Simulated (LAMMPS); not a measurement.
Symmetric tilt boundaries about [1-10] in Ni (fcc) at 0 K, each the lowest of many starting structures.

Level of theory: classical force field (static), pair style meam, file MoCoNiVFeAlCr_2nn.meam; code LAMMPS.

| rotation (°) | energy | Σ | excess volume | plane |
|---|---|---|---|---|
| 38.9 | 1.06 J/m² | 9 | 0.31 Å | (114) |
| 70.5 | 1.02 J/m² | 3 | 0.25 Å | (112) |
| 109 | 0.063 J/m² | 3 | 0.01 Å | (111) |
| 130 | 1.19 J/m² | 11 | 0.25 Å | (332) |
